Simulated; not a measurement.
**A computed series for NaF: response to strain**

The parent structure is NaF in the rock salt structure (space group Fm-3m, No. 225).

```yaml
crystal:
  lattice:
    - [0.00000, 2.35059, 2.35059]
    - [2.35059, 0.00000, 2.35059]
    - [2.35059, 2.35059, 0.00000]
  atoms:
    - { symbol: Na, position: [0.00000, 0.00000, 0.00000] }
    - { symbol: F, position: [0.50000, 0.50000, 0.50000] }
```

Cartesian axes are those of the cell as printed.

Strains are applied to the cell and any free atomic positions relax; under biaxial strain the out-of-plane vector relaxes too.

The values are results of PBE, scalar-relativistic without spin-orbit coupling, not measurements.

Candidates:
(a) biaxial strain +2.50 %, plane normal [001], relaxed out of plane
(b) biaxial strain −2.00 %, plane normal [001], relaxed out of plane
(c) biaxial strain +0.50 %, plane normal [001], relaxed out of plane
(d) biaxial strain +1.00 %, plane normal [001], relaxed out of plane
(e) biaxial strain +3.00 %, plane normal [001], relaxed out of plane

Notes on the quantities. in-plane stress: mean in-plane stress (compression positive).

Problem. Order them by in-plane stress, lowest first.

Solution. (e) biaxial strain +3.00 %, plane normal [001], relaxed out of plane (-2.5 GPa), (a) biaxial strain +2.50 %, plane normal [001], relaxed out of plane (-2.1 GPa), (d) biaxial strain +1.00 %, plane normal [001], relaxed out of plane (-0.9 GPa), (c) biaxial strain +0.50 %, plane normal [001], relaxed out of plane (-0.5 GPa), (b) biaxial strain −2.00 %, plane normal [001], relaxed out of plane (+2.3 GPa)

Stability against distortions was not tested.
